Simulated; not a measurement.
## CuNi3N, pressure series

Base system: CuNi₃N in the anti-perovskite structure (space group Pm-3m, No. 221; a = 3.684 Å; non-magnetic; a cell from a computed database, its experimental status unchecked).

Cell and atoms are relaxed at each pressure.

Computed with PBEsol, no SOC.

Notes on the quantities. enthalpy: H = E + PV relative to the base's energy.

| change | enthalpy | shortest interatomic distance | density |
|---|---|---|---|
| base | – | 1.842 Å | 8.42 g/cm³ |
| pressure −2 GPa | -0.13 eV/atom | 1.848 Å | 8.35 g/cm³ |
| pressure −1 GPa | -0.06 eV/atom | 1.845 Å | 8.39 g/cm³ |
| pressure 0.3 GPa | +0.02 eV/atom | 1.841 Å | 8.43 g/cm³ |
| pressure 0.7 GPa | +0.04 eV/atom | 1.840 Å | 8.45 g/cm³ |
| pressure 1.5 GPa | +0.09 eV/atom | 1.838 Å | 8.48 g/cm³ |
| pressure 3 GPa | +0.19 eV/atom | 1.834 Å | 8.53 g/cm³ |
| pressure 5 GPa | +0.31 eV/atom | 1.830 Å | 8.60 g/cm³ |
| pressure 7.5 GPa | +0.46 eV/atom | 1.824 Å | 8.68 g/cm³ |
| pressure 10 GPa | +0.61 eV/atom | 1.818 Å | 8.76 g/cm³ |

Load acts through the strain it causes; cell and atoms are relaxed under it. Whether these cells are dynamically stable was not tested. Competing high-pressure phases were not computed. Seeded moments were not kept for the base. All final runs are without spin polarisation.
